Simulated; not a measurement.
# CsPbCl3: energy against volume

CsPbCl3 (cubic perovskite, Pm-3m, 35.477 Å³/atom and stress up to 0.01 GPa in the relaxed cell, cube axes along x, y and z) under an equal strain ε along all three axes. PBEsol in a plane-wave DFT program (PAW, default set), 420 eV, 6×6×6 Γ-centred mesh, Fermi-Dirac smearing 0.05 eV; ions are relaxed, or left where forces stay under 0.02 eV/Å, within the symmetry of each cell.

Here V stands for volume and E for E less E0.

| volume (Å³/atom) | E less E0 (meV/atom) | pressure (GPa) |
|---|---|---|
| 33.596 | 8.64 | 1.55 |
| 34.215 | 3.75 | 0.99 |
| 34.842 | 0.92 | 0.47 |
| 35.477 | 0.00 | 0.00 |
| 36.120 | 0.88 | -0.43 |
| 36.770 | 3.43 | -0.82 |
| 37.428 | 7.56 | -1.18 |
| 38.767 | ? | ? |

Problem. Fit E against V with the third-order Birch-Murnaghan form, a cubic in V^(-2/3), and predict the withheld value at V = 38.767.

Solution. With u = V^(-2/3) - 0.0927, the rows have u = 0.0033450, 0.0021831, 0.0010414, -0.0000806, -0.0011831, -0.0022648, -0.0033278. Least squares gives E = 0.004 + 117.0·u + 726995·u² + 2906029·u³. Residuals (row less fit): 0.002, -0.004, 0.002, 0.001, 0.002, -0.004, 0.002; standard error 0.004 (degrees of freedom: 3). Its minimum lies at u = -0.0000805, so V0 = (0.0926195)^(-3/2) = 35.48. There d²E/du² = 1453000 and d³E/du³ = 1.744e7, so B0 = (4/9) × 35.48^(-7/3) × 1453000 × 0.160218 = 25.0 GPa (the last factor turns the table's units into GPa). At the withheld row, u = -0.0053978, so E = 0.004 + 117.0 × (-0.0053978) + 726995 × (-0.0053978)² + 2906029 × (-0.0053978)³ = 20.097 meV/atom. The calculation gives 20.10 meV/atom, which the fit meets to the printed digits. The row lies outside the fitted rows, so this is an extrapolation. The scatter of the fitted rows lies at the last printed digit.

The primitive cell can neither tilt nor turn polar against its symmetry, as such crystals can under strain. Spin-orbit coupling is left out, which can shift these values for the heavy elements here. Other structures, which can take over under pressure, weren't tried. The same form fitted to the pressure column gives B0' = 4.7. CsPbCl3 is here the ideal cubic form; the compound distorts at low or room temperature. Rows are the converged runs of the series near zero and its far end; series whose fitted rows scatter by over a few per cent of the range, as at a crossing or softening among them, aren't shown in this form.
